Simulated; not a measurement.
**Response to strain in TiN**

Base system: TiN in the rock salt structure (space group Fm-3m, No. 225; a = 4.248 Å; relaxed with 0.1 eV smearing). Axes: x, y, z lie along the cube axes.

Strains are applied to the cell and any free atomic positions relax; under biaxial strain the out-of-plane vector relaxes too; under stress the whole cell relaxes.

Level of theory: plane-wave PAW DFT at the PBE level (unnamed code 420 eV), no spin-orbit coupling.

Notes on the quantities. energy relative to the base: free energy F; pressure: mean of the normal stresses, compression positive.

| case | energy relative to the base | pressure | shortest interatomic distance |
|---|---|---|---|
| base | 0 meV/atom | 0.0 GPa | 4.013 bohr |
| biaxial strain −2.32 %, plane normal [001], relaxed out of plane | +23 meV/atom | 11.7 GPa | 3.920 bohr |
| biaxial strain +0.93 %, plane normal [001], relaxed out of plane | +3.2 meV/atom | -3.8 GPa | 3.997 bohr |
| biaxial strain +1.87 %, plane normal [001], relaxed out of plane | +13 meV/atom | -7.1 GPa | 3.982 bohr |
| biaxial strain +3.32 %, plane normal [110], relaxed out of plane | +35 meV/atom | -11.3 GPa | 4.044 bohr |
| isotropic strain +0.46 % | +1.5 meV/atom | -3.7 GPa | 4.032 bohr |
| isotropic strain +2.94 % | +58 meV/atom | -19.9 GPa | 4.131 bohr |
| uniaxial strain ε_zz = −0.97 % | +1.7 meV/atom | 2.8 GPa | 3.974 bohr |
| uniaxial stress, 2 GPa tension along x | +0.2 meV/atom | – | 4.011 bohr |
| uniaxial stress, 2 GPa compression along x | +0.2 meV/atom | – | 3.999 bohr |

A biaxial case was relaxed in a doubled cell and then solved in the primitive one. Beyond what the load breaks, stability against distortions was not tested. The base started in Pnma and relaxed to Fm-3m at this level. The final runs are not spin-polarised. An odd electron count without spin: TiN.
